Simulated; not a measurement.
Consider Ru in the hcp (Mg type) structure (space group P6_3/mmc, No. 194; a = 2.722 Å, c = 4.294 Å; relaxed with 0.1 eV smearing). Axes: x lies along a and z along c of the hexagonal cell.

Calculations: PBE (PAW, scalar-relativistic without spin-orbit coupling).

Strains are applied to the cell and any free atomic positions relax.

One change was made to it. Results:

The pressure (mean of the normal stresses, compression positive) goes from zero to 6.6 GPa; the shortest interatomic distance decreases by 0.0114 Å (2.661 Å → 2.649 Å); the energy increases by 10 meV/atom.

Q: Which of these changes matches the shifts?
A) uniaxial strain ε_xx = +1.00 %
B) uniaxial strain ε_xx = −1.00 %
C) uniaxial strain ε_xx = −2.00 %
D) uniaxial strain ε_xx = +1.50 %

A: C, uniaxial strain ε_xx = −2.00 %. For comparison, the energy relative to the base in the other runs: uniaxial strain ε_xx = −1.00 % gives +2.5 meV/atom; uniaxial strain ε_xx = +1.50 % gives +5.2 meV/atom; uniaxial strain ε_xx = +1.00 % gives +2.3 meV/atom.

Stability against distortions was not tested. The final runs are not spin-polarised.
